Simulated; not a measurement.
# A computed series for GaP: response to strain

Take GaP in the zinc blende structure (space group F-43m, No. 216) as the base.

```
CELL_PARAMETERS angstrom
      0.00000     2.71928     2.71928
      2.71928     0.00000     2.71928
      2.71928     2.71928     0.00000
ATOMIC_POSITIONS crystal
  Ga 0.00000 0.00000 0.00000
  P  0.25000 0.25000 0.25000
```

Cartesian axes are those of the cell as printed.

Strains are applied to the cell and any free atomic positions relax; under biaxial strain the out-of-plane vector relaxes too.

Method: PBEsol, PAW, cutoff 420 eV, no SOC.

Notes on the quantities. in-plane stress: mean in-plane stress (compression positive); energy relative to the base: free energy F.

```csv
case,in-plane stress,out-of-plane strain,energy relative to the base,gap character
base,–,–,0 meV/atom,–
"biaxial strain −3.00 %, plane normal [001], relaxed out of plane",+4.7 GPa,+2.64 %,+17 meV/atom,"indirect, Γ → Γ–X (88 % along)"
"biaxial strain −2.50 %, plane normal [001], relaxed out of plane",+3.8 GPa,+2.20 %,…,"indirect, Γ → Γ–X (87 % along)"
"biaxial strain −2.00 %, plane normal [001], relaxed out of plane",+3.0 GPa,+1.76 %,+7.4 meV/atom,"indirect, Γ → Γ–X (87 % along)"
"biaxial strain −1.50 %, plane normal [001], relaxed out of plane",+2.2 GPa,+1.32 %,+4.1 meV/atom,"indirect, Γ → Γ–X (87 % along)"
"biaxial strain +0.50 %, plane normal [001], relaxed out of plane",-0.7 GPa,-0.45 %,+0.4 meV/atom,"indirect, Γ → Γ–M (87 % along)"
"biaxial strain +1.50 %, plane normal [001], relaxed out of plane",-2.0 GPa,-1.35 %,…,"indirect, Γ → Γ–M (87 % along)"
"biaxial strain +2.00 %, plane normal [001], relaxed out of plane",-2.6 GPa,-1.81 %,+6.8 meV/atom,"indirect, Γ → Γ–M (87 % along)"
"biaxial strain +2.50 %, plane normal [001], relaxed out of plane",-3.2 GPa,-2.27 %,+10 meV/atom,"indirect, Γ → Γ–M (87 % along)"
"biaxial strain +3.00 %, plane normal [001], relaxed out of plane",-3.8 GPa,-2.74 %,+15 meV/atom,"indirect, Γ → Γ–M (80 % along)"
```

Problem. What belongs in the blanks?

Solution. 
- biaxial strain −2.50 %, plane normal [001], relaxed out of plane, energy relative to the base: +12 meV/atom
- biaxial strain +1.50 %, plane normal [001], relaxed out of plane, energy relative to the base: +3.9 meV/atom

No phonon test of stability was made. k-point labels follow each cell's own Brillouin zone.
